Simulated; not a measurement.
Starting structure for OH on the 1x1 (111) surface of fcc Ag, one in a 1x1 cell, started at the site 'top Ag'.

```
CELL_PARAMETERS angstrom
      2.93338     0.00000     0.00000
     -1.46669     2.54038     0.00000
      0.00000     0.00000    26.50000
ATOMIC_POSITIONS crystal
  Ag 0.33333 0.66667 0.36572
  Ag 0.66667 0.33333 0.45551
  Ag 0.00000 0.00000 0.54449
  Ag 0.33333 0.66667 0.63428
  O  0.33333 0.66667 0.71503
  H  0.52083 0.66667 0.74522
```

All values below come from PBE (plane waves to 420 eV, PAW).

Slab: 6 atoms, 7.1 Å thick at the start under the adsorbate (thin: gaps and levels are the slab's own); k 12x12x1, smearing 0.1 eV, dipole-corrected; 2 atoms held, the rest relaxed; no symmetry held; spin-polarised, no spin-orbit, no U, no dispersion correction. Held atoms (counted from 1): 1, 2.

Problem. Which atoms move most when this structure relaxes, how far, and what energy is gained?

Solution. the energy falls by 0.72 eV. The run ends with a moment of 0.0 μB a cell. At the end it is bonded to 2 Ag. In PBE it is, or lies within 0.03 eV of, the lowest of the starts that converged. Moves over a fifth of the largest (Å, atoms counted from 1):

| atom | Δx | Δy | Δz |
|---|---|---|---|
| O5 | 0.71 | 1.30 | -0.47 |
| H6 | 0.93 | 0.86 | -0.87 |

Path of the relaxation:

```csv
step,E − E_final (eV),largest force component (eV/Å)
1,0.718,0.949
3,0.360,1.488
5,0.293,0.104
7,0.260,0.150
10,0.085,0.781
12,0.008,0.047
14,0.001,0.046
16,0.000,0.001
```
